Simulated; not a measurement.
A working input for HfO2 (Fm-3m, 3 atoms in the cell) (DFT, PBE, plane waves, PAW files):

Input:
```yaml
# HfO2
crystal:
  lattice:
    - [0.000000, 2.535454, 2.535454]
    - [2.535454, 0.000000, 2.535454]
    - [2.535454, 2.535454, 0.000000]
  atoms:
    - { symbol: Hf, position: [0.000000, 0.000000, 0.000000] }
    - { symbol: O, position: [0.750000, 0.750000, 0.750000] }
    - { symbol: O, position: [0.250000, 0.250000, 0.250000] }
basis:
  ecutwfc: 420.0
kpoints:
  mp_grid:
    grid: [8, 8, 8]
hamiltonian:
  xc: pbe
  pseudopotentials:
    paw: { folder: ./paw }
    kind: paw
scf:
  occupations:
    method: fermi_dirac
    width: 0.02
output:
  forces: true
  eigenvalues: true
  stress: true
```

The run converged in 7 iterations: free energy E − TS (on the zero of these files) -16862.2499 eV; top of the valence band (on the code's own zero) 14.82 eV; gap on the k-point mesh 3.79 eV; pressure 4.09 GPa. Each of these slips is then made, one at a time:

(1)
```diff
-    method: fermi_dirac
+    method: mv
```

(2)
```diff
-hamiltonian:
+hamiltonain:
```

### Question
Predict the outcome of each change.

### Answer

(1) A value that the program does not know. The program stopped before any SCF iteration.
```
Error: YAML parse error: error: line 23 column 13: unknown occupation method `mv` (expected fermi_dirac | gaussian | methfessel_paxton | cold | fixed | tetrahedron | tetrahedron_uncorrected | explicit)
  --> <input>:23:13
   |
21 | scf:
22 |   occupations:
23 |     method: mv
   |             ^ unknown occupation method `mv` (expected fermi_dirac | [...]
```

(2) A keyword that the program does not know. The program stopped before any SCF iteration.
```
Error: YAML parse error: error: line 16 column 1: unknown field `hamiltonain`, expected one of crystal, accuracy, basis, kpoints, hamiltonian, magnetization, projection, total_charge, correlation, batch, efield, external_charges, scf, relax, neb, saddle, md, ramp, phonons, dielectric, real_time, elastic, magnetic_configurations, gw, evaluate, workf [...]
```

The starting cell comes from a database of computed structures (which also holds hypothetical and non-ambient phases and stackings), without a prior relaxation at this level. Its lattice was rescaled by a random factor within 2.5 % of one. Spin-orbit coupling is off. In the base run, with a pressure of about 4 GPa the cell is away from its equilibrium volume at this level. The program's pressure includes its estimate of the finite-basis (Pulay) stress.

Left out of this page: 4 runs of the series outside the window shown, repeating another row's setting, or not comparable; 1 run of the series held back from this collection.
